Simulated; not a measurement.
# What biaxial strain −0.69 %, plane normal [001], relaxed out of plane does to β-Sn

Start from Sn (space group I4_1/amd, No. 141; a = 5.8882 Å, c = 3.1872 Å; relaxed with 0.1 eV smearing). Axes: x, y, z lie along a, b, c of the conventional cell.

One thing is altered: biaxial strain −0.69 %, plane normal [001], relaxed out of plane (Cartesian); in-plane vectors clamped, the third vector and the atoms free.

Level of theory: r2SCAN (plane waves to 500 eV, PAW, no SOC), earlier PAW set. Settings: 21×21×21 k-points, 0.1 eV Fermi–Dirac smearing.

```json
[
 {"quantity": "volume per atom", "base": "27.63 Å³", "changed": "27.33 Å³", "shift": "-0.30 Å³"},
 {"quantity": "shortest interatomic distance", "base": "5.764 bohr", "changed": "5.728 bohr", "shift": "-0.036 bohr"},
 {"quantity": "energy relative to the base (free energy F)", "base": "0 meV/atom", "changed": "+0.9 meV/atom", "shift": "+0.9 meV/atom"},
 {"quantity": "band gap", "base": "zero", "changed": "zero", "shift": "–"},
 {"quantity": "out-of-plane strain (not converged with the k-mesh, too small)", "base": "–", "changed": "+0.30 %", "shift": "–"}
]
```

Final structure (turned so that z lies along the plane normal):

```xyz
2
Lattice="0.0000 0.0000 -3.1968 -2.9238 -2.9238 -1.5984 -2.9238 2.9238 -1.5984" Properties=species:S:1:pos:R:3 pbc="T T T"
Sn    -2.9238     0.0000    -2.3976
Sn    -2.9238     2.9238    -1.5984
```

The strained cell was relaxed in a doubled cell on 21×21×16 k-points and then solved in the primitive one on 21×21×21. There a compressive stress of 0.18 GPa remains along the normal, so a full relaxation on that mesh would expand the cell noticeably further out of plane and shrink its volume less. Whether these cells are dynamically stable was not tested.

The program is a first-principles code.
